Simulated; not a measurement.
```
CELL_PARAMETERS angstrom
      6.30796     0.00000     0.00000
     -3.15398     5.46286     0.00000
      0.00000     0.00000    27.22000
ATOMIC_POSITIONS crystal
  S  0.33321 0.16721 0.33112
  S  0.33333 0.66667 0.33117
  S  0.83279 0.16601 0.33112
  S  0.83399 0.66679 0.33112
  Mo 0.16604 0.33350 0.38874
  Mo 0.16746 0.83396 0.38874
  Mo 0.66667 0.33333 0.38866
  Mo 0.66650 0.83254 0.38874
  S  0.33333 0.16808 0.44610
  S  0.33333 0.66667 0.44652
  S  0.83192 0.16526 0.44610
  S  0.83474 0.66667 0.44610
  S  0.00134 0.33463 0.56153
  S  0.33329 0.99866 0.56153
  S  0.66537 0.66671 0.56153
  Zr 0.33331 0.33353 0.61504
  Zr 0.66647 0.99977 0.61504
  Zr 0.00023 0.66669 0.61504
  S  0.00000 0.00000 0.66869
  S  0.33333 0.66667 0.66887
  S  0.66667 0.33333 0.66869
```

Level of theory: PBE+D3(BJ) (plane waves to 420 eV, PAW). Spin–orbit coupling is left out; the runs are not spin-polarised; PBE gaps are too small against experiment. Its k-point mesh 6×6×1, Fermi–Dirac width 0.01 eV. A dipole correction is on.

### Question
Name the layers and their stacking, and give its binding, gap and band alignment.

### Answer
ZrS2 (√3×√3) on MoS2 (2×2), twisted by 150.0° (MoS2 trigonal-prismatic (1H); ZrS2 octahedral (1T); layers strained to one cell).
- step of the vacuum level across the stack (top less bottom) = +0.11 eV
- in-plane strain of ZrS2 against the same sheet relaxed alone = -0.2 %
- interaction energy of the frozen layers = -23.0 meV/Å²
- interaction energy without the D3 term at this geometry = +4.9 meV/Å²
- PBE gap over the mesh and listed points off it = 0.62 eV
- valence and conduction edges under the vacuum level of the lower face = 5.85 and 5.23 eV
- valence and conduction offsets, upper less lower, from the shift of the potential inside the sheets = -0.38 and -1.06 eV
- pair of offsets from the separate layers' vacuum levels = -0.46 and -1.14 eV
- alignment = type II (staggered)
